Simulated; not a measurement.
**Pressure series in MgB2**

Take MgB2 (space group P6/mmm, No. 191) as the base.

```yaml
crystal:
  lattice:
    - [3.06310, 0.00000, 0.00000]
    - [-1.53155, 2.65272, 0.00000]
    - [0.00000, 0.00000, 3.49997]
  atoms:
    - { symbol: Mg, position: [0.00000, 0.00000, 0.00000] }
    - { symbol: B, position: [0.33333, 0.66667, 0.50000] }
    - { symbol: B, position: [0.66667, 0.33333, 0.50000] }
```

Cell and atoms are relaxed at each pressure.

Method: PBEsol, PAW, 420 eV (scalar-relativistic without spin-orbit coupling), earlier PAW set.

Notes on the quantities. enthalpy: H = E + PV relative to the base's energy.

```tsv
change	volume per atom	enthalpy	c/a ratio
base	9.48 Å³	–	1.143
pressure −2 GPa	9.61 Å³	-0.12 eV/atom	1.146
pressure −1 GPa	9.54 Å³	-0.06 eV/atom	1.144
pressure 0.3 GPa	9.46 Å³	+0.02 eV/atom	1.142
pressure 0.7 GPa	9.43 Å³	+0.04 eV/atom	1.141
pressure 1.5 GPa	9.38 Å³	+0.09 eV/atom	1.140
pressure 3 GPa	9.29 Å³	+0.18 eV/atom	1.137
pressure 5 GPa	9.18 Å³	+0.29 eV/atom	1.134
pressure 7.5 GPa	9.04 Å³	+0.43 eV/atom	1.130
pressure 10 GPa	8.92 Å³	+0.57 eV/atom	1.127
```

Load acts through the strain it causes; cell and atoms are relaxed under it. No phonon test of stability was made. No other phases were tried under pressure. The final runs are not spin-polarised.
